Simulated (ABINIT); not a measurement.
Input and output of a self-consistent single point for SnTe (I4mm, 2 atoms in the cell) (ABINIT).

Level of theory: PBEsol, norm-conserving pseudopotentials (PseudoDojo nc-sr-04 PBEsol standard) (plane waves; ABINIT).

```yaml
crystal:
  lattice:
    - [0.00000, 3.14420, 3.14420]
    - [3.14420, 0.00000, 3.14420]
    - [3.14420, 3.14420, 0.00000]
  atoms:
    - { symbol: Sn, position: [0.00795, 0.00795, 0.99205] }
    - { symbol: Te, position: [0.50000, 0.50000, 0.50000] }
```

Reference input (self-consistent single point, DFT, PBEsol, plane waves, norm-conserving pseudopotentials (PseudoDojo nc-sr-04 PBEsol standard)): pseudos = [Sn.upf, Te.upf]; ecut = 41 Ha; ixc = -116133; occopt = 3; tsmear = 0.00036749 Ha; ngkpt = 3 3 3; nshiftk = 1; shiftk = 0 0 0; potentials = PseudoDojo nc-sr-04 PBEsol standard; nband = 21; kptopt = 1; nstep = 50. This run's input differs from it in these lines:

```diff
@@ -15,3 +15,3 @@
          0.5000000000    0.5000000000    0.5000000000
-ecut 41
+ecut 29
 ixc -116133
```

Output (repeated stretches shortened):

```
--- !BeginCycle
solver: {iscf: 7, nstep: 50, nline: 4, wfoptalg: 0, }
tolerances: {tolvrs: 1.00E-12, }
...

     iter   Etot(hartree)      deltaE(h)  residm     vres2
 ETOT  1  -182.73532448732    -1.827E+02 4.463E-01 5.052E+01
 ETOT  2  -183.27440369142    -5.391E-01 1.525E-02 2.053E+01
 ETOT  3  -183.27688601624    -2.482E-03 1.407E-03 1.469E+00
 ETOT  4  -183.27706476417    -1.787E-04 1.361E-03 1.528E-02
 ETOT  5  -183.27706562110    -8.569E-07 2.525E-04 6.658E-03
   [... 3 lines left out ...]
 ETOT  9  -183.27706701886    -1.347E-11 2.613E-05 1.220E-08
 ETOT 10  -183.27706701887    -7.191E-12 5.728E-05 6.493E-10
 ETOT 11  -183.27706701887     1.080E-12 7.485E-06 9.503E-12
 ETOT 12  -183.27706701887    -6.821E-13 1.601E-05 3.960E-13
 At SCF step   12       vres2   =  3.96E-13 < tolvrs=  1.00E-12 =>converged.

 Cartesian components of stress tensor (hartree/bohr^3)
  sigma(1 1)=  4.16727506E-04  sigma(3 2)=  0.00000000E+00
  sigma(2 2)=  4.16727506E-04  sigma(3 1)=  0.00000000E+00
  sigma(3 3)=  4.12991979E-04  sigma(2 1)=  0.00000000E+00

 ----iterations are completed or convergence reached----

 reduced coordinates (array xred) for    2 atoms
       0.007951000000      0.007951000000      0.992049000000
       0.500000000000      0.500000000000      0.500000000000
 cartesian forces (eV/Angstrom) at end:
    1     -0.00000000000000     0.00000000000000     0.03352986369989
    2      0.00000000000000    -0.00000000000000    -0.03352986369989
 frms,max,avg= 1.9358476E-02 3.3529864E-02   0.000E+00  0.000E+00 -7.575E-07 e/A
   [... lines left out ...]
 Fermi (or HOMO) energy (hartree) =   0.16407   Average Vxc (hartree)=  -0.37274
 Fermi (or HOMO) energy (eV) =   4.46454   Average Vxc (eV)= -10.14283
   [... lines left out ...]
total_energy        : -1.83277067018869E+02
total_energy_eV     : -4.98722262338540E+03
band_energy         : -1.93168118357732E+01
...

-Cartesian components of stress tensor (GPa)         [Pressure= -1.2224E+01 GPa]
- sigma(1 1)=  1.22605445E+01  sigma(3 2)=  0.00000000E+00
- sigma(2 2)=  1.22605445E+01  sigma(3 1)=  0.00000000E+00
- sigma(3 3)=  1.21506415E+01  sigma(2 1)=  0.00000000E+00

 Calculation completed.
```

The run converged in 12 iterations. Against the reference run the free energy goes up by 194 meV/atom, the pressure goes from -0.11 to -12.22 GPa, the largest force stays at 0.034 eV/Å and the gap on the mesh moves little (1.563 to 1.564 eV). That gap is far too wide for SnTe: the Γ-centred 3 × 3 × 3 mesh misses the L point, where the narrow gap of the rock-salt phase lies.

The starting cell has typed, rounded lattice constants, without a prior relaxation at this level. Its lattice was rescaled by up to half a per cent. One atom was moved a little off its site on purpose. Spin-orbit coupling is off. At the lowered cutoff the pressure carries the error of an incomplete plane-wave basis.

Cost on one core of a shared machine: roughly 50 s.
